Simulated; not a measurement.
Slip on pyramidal II {11-22} along 1/3<11-23> across wurtzite crystals. Tilted periodic cells with one fault, atoms relaxed along the normal alone, height of the stack held; peaks read from 18 points a line.

Candidates: ZnS (wurtzite, the less common polytype), cut in the gap of 1.23 Å; AlN (wurtzite), cut in the gap of 1.01 Å; CdS (wurtzite), cut in the gap of 1.35 Å; ZnO (wurtzite), cut in the gap of 1.06 Å. Scalar-relativistic, no spin-orbit coupling.

Task: Order them by highest fault energy (lowest first) at the level the program with PBE.

Result: CdS (wurtzite), cut in the gap of 1.35 Å (0.98 J/m²), ZnS (wurtzite, the less common polytype), cut in the gap of 1.23 Å (1.3 J/m²), ZnO (wurtzite), cut in the gap of 1.06 Å (1.6 J/m²), AlN (wurtzite), cut in the gap of 1.01 Å (3.9 J/m²)
